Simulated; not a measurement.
Surface: Si(111) 1x1 surface, 6 top atoms, 3 bilayers, bottom bilayer H-capped and fixed, every top atom capped by H; cell 11.5 x 6.6 Å; two neighbouring H replaced by OH; about 7 Å thick over the host's atoms, 18 atoms held. Level of theory: PBE-D3(BJ) (plane waves to 420 eV, PAW). k mesh 1 x 2 x 1. The slab states were run without spin polarisation. Slab thickness, cell and mesh are as stated and are not converged limits. Energies are static: no zero-point or thermal part. Each state was relaxed from one prepared geometry.

One TMB a cell is brought to Si(111):H with two OH. Relaxed result near the molecule:

| atom | x (Å) | y (Å) | z (Å) |
|---|---|---|---|
| H(44) | 7.684 | 0.037 | 11.020 |
| H(45) | 9.601 | 3.330 | 11.032 |
| O(46) | 5.528 | 3.440 | 11.186 |
| H(47) | 4.596 | 3.426 | 11.474 |
| B(a0) | 6.425 | 3.281 | 13.482 |
| C(a1) | 4.955 | 3.155 | 14.057 |
| H(a2) | 4.426 | 2.245 | 13.739 |
| H(a3) | 5.038 | 3.085 | 15.158 |
| H(a4) | 4.318 | 4.031 | 13.863 |
| C(a5) | 7.131 | 4.690 | 13.466 |
| H(a6) | 7.561 | 4.867 | 14.469 |
| H(a7) | 7.970 | 4.757 | 12.759 |
| H(a8) | 6.445 | 5.527 | 13.278 |
| C(a9) | 7.275 | 1.974 | 13.258 |
| H(a10) | 7.694 | 1.665 | 14.233 |
| H(a11) | 6.682 | 1.121 | 12.904 |
| H(a12) | 8.133 | 2.111 | 12.585 |

Task: What is the adsorption energy against the free TMB and the slab before, and how much of it is dispersion?

Result: -0.34 eV (negative: bound); the D3 term gives -0.38 eV of it. Its closest contacts to the rest of the cell: H(a11)...H(44) 2.39 Å, H(a12)...H(45) 2.46 Å, B(a0)...O(46) 2.47 Å.

Here TMB is trimethylboron.
